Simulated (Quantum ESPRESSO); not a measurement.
## σxx against uniaxial strain in fcc Au (space group 225): C11 (Quantum ESPRESSO, PBE)

```
Au
1.0
    0.00000     2.08180     2.08180
    2.05058     0.00000     2.08180
    2.05058     2.08180     0.00000
Au
1
Cartesian
  0.00000   0.00000   0.00000
```

Method: PBE, PSlibrary PAW (PBE) pseudopotentials (plane waves; Quantum ESPRESSO 7.5). Settings: ecutwfc = 65 Ry; ecutrho = 585 Ry; occupations = smearing; smearing = fd; degauss = 0.0036749 Ry; potentials = {Au: Au.pbe-n-kjpaw_psl.1.0.0.UPF}; K_POINTS = automatic 36 36 36 0 0 0; conv_thr = 1e-10 Ry; mixing_beta = 0.7. The cell above is the first row's. The rows stretch one cube axis (x) by the strain ε and hold the other two. Stress is positive in tension. In all rows the k mesh is held.

```
ε (%)  σxx (GPa)
-----  ---------
-1.5           ?
-1.0       -1.56
-0.5       -0.76
0.0         0.03
0.5         0.78
1.0         1.51
1.5         2.21
2.0         2.89
```

Taking a parabola for σxx over the 7 complete rows: Least squares gives σxx = 0.026 + 1.5355·ε - 0.0519·ε². Residuals (row less fit): 0.001, -0.005, 0.004, -0.001, 0.000, -0.002, 0.001; standard error 0.004 (degrees of freedom: 4). The slope at ε = 0, 1.5355 GPa per cent, gives C11 ≈ 100 × 1.5355 = 154 GPa, for the static lattice.

Problem. Estimate the missing σxx (ε = -1.5); what did the run itself give?

Solution. σxx = 0.026 + 1.5355 × (-1.5) - 0.0519 × (-1.5)² = -2.394 GPa. The calculation gives -2.40 GPa, 0.006 GPa below the prediction (0.1 % of the range of σxx in the table). The row lies outside the fitted rows, so this is an extrapolation. From the scatter of the fitted rows alone, a prediction at this place has a standard error of 0.007 GPa, so the miss is 0.9 times that.

Carrying the step between the two nearest rows on in a straight line would have given -2.36, off by 0.04; series whose last step already gives the withheld value aren't shown. The reference cell has the volume at which an earlier scan in this program and functional put its minimum by a fit. The unstrained cell stands at a pressure of -0.03 GPa, and the constants belong to that pressure. Spin-orbit coupling is off. Without a gap such slopes are sensitive to mesh and smearing. Cutoffs and mesh are single choices, not tested for convergence of this quantity. Series with a scatter that would blur these digits, or in which a gap closes, are not shown. Strain series were run only where this level's volume lies within 10 % of a first guess from the measured size.
